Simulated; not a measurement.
Polymorphs of Si, HSE06, rigid bands; geometry: cell and atoms relaxed with PBEsol.
- Fd-3m, primitive cell of 2: a = b = c = 3.8421 Å, α = β = γ = 60.00°
- P6_3/mmc, primitive cell of 4: a = b = 3.825 Å, c = 6.323 Å, α = β = 90.00°, γ = 120.00°

```
Space group  volume per atom (Å³)  band gap  electron conductivity mass  hole conductivity mass  Seebeck coefficient, n-type 1e19 cm⁻³
-----------  --------------------  --------  --------------------------  ----------------------  -------------------------------------
Fd-3m                        20.1   1.13 eV                  (withheld)                 0.32 mₑ                             (withheld)
P6_3/mmc                     20.0   0.96 eV                     0.27 mₑ                 0.40 mₑ                              -301 μV/K
```

### Question
Some entries are withheld; supply them.

### Answer

- Fd-3m, electron conductivity mass: 0.27 mₑ
- Fd-3m, Seebeck coefficient, n-type 1e19 cm⁻³: -304 μV/K

Masses are for dilute carriers at 300 K, harmonic means over directions unless an axis is named. Seebeck coefficients are for the stated density at 300 K, with one relaxation time for all states and whether or not that doping can be reached. Spin-orbit coupling is left out.

Si (P6_3/mmc) is not the form stable at room temperature and pressure; it is a metastable, high-pressure, high- or low-temperature or hypothetical form.
